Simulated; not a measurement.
Starting structure for a constructed model of the (100) surface of bcc Fe, ferromagnetic, a pseudomorphic layer of Ga in the host's stacking (bottom of the slab: a bare face, its two planes held).

```xyz
7
Lattice="2.8307 0.0000 0.0000 0.0000 2.8307 0.0000 0.0000 0.0000 25.0000" Properties=species:S:1:pos:R:3 pbc="T T T"
Fe     1.4154     1.4154     8.0857
Fe     0.0000     0.0000     9.5010
Fe     1.4154     1.4154    10.9164
Fe     0.0000     0.0000    12.3317
Fe     1.4154     1.4154    13.7471
Fe     0.0000     0.0000    15.1624
Ga     1.4154     1.4154    16.9143
```

Method: PBE (plane waves to 420 eV, PAW).

Slab: 7 atoms, 8.8 Å thick at the start (thin: gaps and levels are the slab's own); k 13x13x1, smearing 0.1 eV, dipole-corrected; 2 atoms held, the rest relaxed; symmetry of the start imposed; spin-polarised, no spin-orbit, no U. Held atoms (counted from 1): 1, 2.

Task: Which atoms move most when this structure relaxes, how far, and what energy is gained?

Result: the energy falls by 0.11 eV. The run ends with a moment of 14.2 μB a cell. It is one candidate, not shown to be the stable structure of the face. Moves over a fifth of the largest (Å, atoms counted from 1):

```tsv
atom	Δx	Δy	Δz
Ga7	0.00	0.00	-0.24
Fe5	0.00	0.00	0.06
```

Path of the relaxation:

```json
[
 {"step": "1", "E − E_final (eV)": "0.108", "largest force component (eV/Å)": "0.635"},
 {"step": "2", "E − E_final (eV)": "0.039", "largest force component (eV/Å)": "0.432"},
 {"step": "3", "E − E_final (eV)": "0.005", "largest force component (eV/Å)": "0.179"},
 {"step": "4", "E − E_final (eV)": "0.000", "largest force component (eV/Å)": "0.010"},
 {"step": "5", "E − E_final (eV)": "0.000", "largest force component (eV/Å)": "0.010"}
]
```
